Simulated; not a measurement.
Surface energy of the (100) surface of fcc Pb in its 1x1 cell, outermost plane spacing 2.52 Å in the ideal cut, worked from total energies, which count from the potentials' own zero.

Computed with r2SCAN, at the PBE geometry (plane waves to 500 eV, PAW).

Slab: 5 atoms, 10.1 Å thick at the start (thin: gaps and levels are the slab's own); k 11x11x1, smearing 0.1 eV, dipole-corrected; single point; on the structure that PBE left under its start's symmetry; no spin, no spin-orbit, no U.

| quantity | value |
|---|---|
| slab, Pb5 | -59603.6666 eV |
| bulk cell, Pb, on the slab's in-plane mesh | -11920.8522 eV |
| area of one face | 12.694 Å² |

Problem. What surface energy follows, as the mean over the slab's two faces?

Solution. the slab holds N = 5 bulk cells, so E(slab) − N·E(bulk) = 0.594 eV. Divided by 2A = 25.39 Å² this is 23.4 meV/Å², and with 1 eV/Å² = 16.02 J/m², γ = 0.38 J/m².
